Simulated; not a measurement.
A structure of (Si,Ge,Sn,Pb) alloy cell PbSnGeSi (diamond start) off equilibrium:

```yaml
crystal:
  lattice:
    - [1.40225, 6.80404, 6.27724]
    - [6.67200, 1.43033, 6.34780]
    - [7.01053, 7.24944, 1.07517]
  atoms:
    - { symbol: Ge, position: [0.33134, 0.37319, 0.41876] }
    - { symbol: Ge, position: [0.39657, 0.37335, 0.96531] }
    - { symbol: Pb, position: [0.27285, 0.89557, 0.32640] }
    - { symbol: Pb, position: [0.28878, 0.92027, 0.74831] }
    - { symbol: Ge, position: [0.89245, 0.35655, 0.46476] }
    - { symbol: Pb, position: [0.78491, 0.37758, 0.94311] }
    - { symbol: Ge, position: [0.01496, 0.91403, 0.16120] }
    - { symbol: Pb, position: [0.79379, 0.81492, 0.91740] }
    - { symbol: Si, position: [0.27956, 0.24247, 0.31578] }
    - { symbol: Sn, position: [0.30954, 0.29828, 0.78134] }
    - { symbol: Si, position: [0.37826, 0.70126, 0.13213] }
    - { symbol: Si, position: [0.24159, 0.66186, 0.73060] }
    - { symbol: Sn, position: [0.73104, 0.28844, 0.37196] }
    - { symbol: Si, position: [0.78122, 0.18053, 0.82173] }
    - { symbol: Sn, position: [0.69707, 0.79090, 0.33476] }
    - { symbol: Sn, position: [0.80605, 0.81080, 0.56646] }
```

These are PBE (plane waves to 420 eV, PAW) values and carry that method's errors. No spin–orbit coupling. Its k-point mesh 4×4×4, Fermi–Dirac width 0.01 eV.

What forces act on the atoms (eV/Å, in the order given), and what is the pressure?


```json
[
 {"atom": "Ge1", "Fx": "0.397", "Fy": "0.000", "Fz": "0.057"},
 {"atom": "Ge2", "Fx": "-0.182", "Fy": "0.192", "Fz": "0.051"},
 {"atom": "Pb3", "Fx": "0.339", "Fy": "-0.038", "Fz": "0.231"},
 {"atom": "Pb4", "Fx": "-0.044", "Fy": "0.105", "Fz": "0.105"},
 {"atom": "Ge5", "Fx": "0.221", "Fy": "0.326", "Fz": "-0.044"},
 {"atom": "Pb6", "Fx": "0.130", "Fy": "0.236", "Fz": "0.186"},
 {"atom": "Ge7", "Fx": "0.084", "Fy": "-0.226", "Fz": "0.182"},
 {"atom": "Pb8", "Fx": "0.104", "Fy": "-0.061", "Fz": "-0.373"},
 {"atom": "Si9", "Fx": "-0.373", "Fy": "-0.052", "Fz": "-0.184"},
 {"atom": "Sn10", "Fx": "-0.266", "Fy": "0.147", "Fz": "-0.325"},
 {"atom": "Si11", "Fx": "-0.443", "Fy": "-0.014", "Fz": "0.092"},
 {"atom": "Si12", "Fx": "-0.125", "Fy": "-0.021", "Fz": "0.187"},
 {"atom": "Sn13", "Fx": "-0.279", "Fy": "-0.074", "Fz": "-0.164"},
 {"atom": "Si14", "Fx": "-0.038", "Fy": "-0.288", "Fz": "0.136"},
 {"atom": "Sn15", "Fx": "0.169", "Fy": "-0.357", "Fz": "-0.049"},
 {"atom": "Sn16", "Fx": "0.306", "Fy": "0.123", "Fz": "-0.089"}
]
```

Pressure: 0.13 GPa.
